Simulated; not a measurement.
Substrate model: alpha-Al2O3(0001), fully hydroxylated, (sqrt3 x sqrt3)R30 cell, 3 oxygen layers, lowest OH layer fixed; cell 8.3 x 8.3 Å at 120°; about 4 Å thick over the host's atoms, 18 atoms held. Computed with PBE-D3(BJ) (plane waves to 420 eV, PAW). k mesh 1 x 1 x 1. The slab states were run without spin polarisation. No spin-orbit coupling. Slab thickness, cell and mesh are as stated and are not converged limits. No zero-point or entropy terms are included. Each state was relaxed from one prepared geometry.

One HBr a cell is brought to alpha-Al2O3(0001). Relaxed result near the molecule:

```
atom     x (Å)  y (Å)  z (Å)
------  ------  -----  -----
O(0)     0.890  1.162  6.338
O(1)    -1.697  2.840  6.166
O(2)     3.082  2.833  6.191
O(4)     0.841  4.138  6.140
O(5)    -1.529  0.098  6.211
Al(10)   2.421  1.412  5.303
H(48)    1.180  0.383  6.853
H(49)   -0.724  2.891  6.186
H(52)    1.166  4.228  7.050
H(53)   -1.301  0.467  7.079
Br(b0)   0.335  2.518  9.026
H(b1)    0.616  1.976  7.632
```

Question: What is the adsorption energy against the free HBr and the slab before, and how much of it is dispersion?

Answer: -0.46 eV (negative: bound); the D3 term gives -0.27 eV of it. Its closest contacts to the rest of the cell: H(b1)...O(0) 1.55 Å, H(b1)...H(48) 1.86 Å, H(b1)...H(49) 2.17 Å.
